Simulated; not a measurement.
The parent structure is CsPbCl$_{3}$ in the cubic perovskite structure (space group Pm-3m, No. 221; a = 5.736 Å). Axes: x, y, z lie along the cube axes.

All numbers come from PBE (PAW; 420 eV plane waves; no spin-orbit coupling).

A first run, uniaxial strain ε_yy = −0.94 %, gives secant values C11 ≈ 52 GPa and C12 ≈ 8.3 GPa from its stress. A second run applies biaxial strain −0.98 %, plane normal [001], relaxed out of plane.

Task: What does linear elasticity predict for −ε⊥/ε∥ in the second run, and what does the run give?

Result: Linear elasticity: 2 C12/C11 = 0.32. The run gives 0.34; any difference comes from nonlinear terms at these strains and numerical noise.

No phonon test of stability was made. Many cubic perovskites are stable only at high temperature; tilts and polar distortions were not tested. This is not the structure that CsPbCl3 has at room temperature and ambient pressure.
